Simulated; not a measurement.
Levels about the gap of amorphous Si56O56C28 (140 atoms in a cell of 1990 Å³, 2.34 g/cm³; zone centre alone, so wide bands show as single levels with stretches between that a denser mesh fills), at the geometry that PBE relaxed, where it gives 0.0 GPa on a denser mesh. The participation number counts the atoms over which a state spreads; weights are charges in smoothed Voronoi cells. The levels come from a single point, so bond lengths are those of that geometry. Method of the levels: r2SCAN, scalar-relativistic without spin-orbit coupling. Sampling: the zone centre alone; Fermi-Dirac width 0.01 eV; collinear spin, started from moments on atoms (the moments died out). The spacing of 0.32 eV between the highest filled and the lowest empty level is a value of this cell and mesh.

It comes from a melt-quench run on a machine-learned potential (CHGNet), relaxed afterwards by DFT. O atoms were pushed apart under 1.9 Å during the dynamics, to hinder bonds among them. The hot cell started wider than the set density and was brought back towards it in steps. It is the lowest in DFT energy of 4 quenches. It is a model cell: composition and starting density were chosen by hand, and all elements were melted together. No dispersion term was used. Its density started from a set value of 2.34 and ended at 2.34 g/cm³. The simulated quench (nominally 240 K/ps over its main leg) is rapid and tends to freeze in more defects than a deposited or slowly cooled glass has. A cell of this size samples the disorder only roughly. Volume and shape were free in the relaxation. On a 2×2×2 Γ-centred mesh force components of up to 0.20 eV/Å stay, since the relaxation ran on the zone centre alone.

| E - E(highest filled), eV | filling | spin | participation number | largest on | weight Si | weight C | weight O |
|---|---|---|---|---|---|---|---|
| -0.46 | filled | dn | 35.3 | Si, 4 neighbours | 0.59 | 0.28 | 0.13 |
| -0.34 | filled | dn | 20.0 | C, 3 neighbours | 0.42 | 0.49 | 0.10 |
| -0.34 | filled | up | 20.0 | C, 3 neighbours | 0.42 | 0.49 | 0.10 |
| -0.26 | filled | up | 21.0 | C, 3 neighbours | 0.37 | 0.50 | 0.14 |
| -0.26 | filled | dn | 21.0 | C, 3 neighbours | 0.37 | 0.50 | 0.14 |
| 0.00 | filled | up | 21.5 | C, 3 neighbours | 0.35 | 0.53 | 0.12 |
| 0.00 | filled | dn | 21.5 | C, 3 neighbours | 0.35 | 0.53 | 0.12 |
| 0.32 | empty | dn | 30.2 | C, 3 neighbours | 0.40 | 0.50 | 0.10 |
| 0.32 | empty | up | 30.1 | C, 3 neighbours | 0.40 | 0.50 | 0.10 |
| 0.52 | empty | dn | 18.5 | C, 3 neighbours | 0.42 | 0.48 | 0.10 |
| 0.52 | empty | up | 18.5 | C, 3 neighbours | 0.42 | 0.48 | 0.10 |
| 1.15 | empty | dn | 18.2 | Si, 3 neighbours | 0.58 | 0.28 | 0.15 |
| 1.15 | empty | up | 18.2 | Si, 3 neighbours | 0.58 | 0.28 | 0.15 |
| 1.24 | empty | up | 24.1 | C, 3 neighbours | 0.52 | 0.34 | 0.14 |

Most localised among these is the empty level at +1.15 eV, with its largest weight on a Si atom, which has 3 neighbours (O 1.65 Å, Si 2.30 Å, Si 2.36 Å).
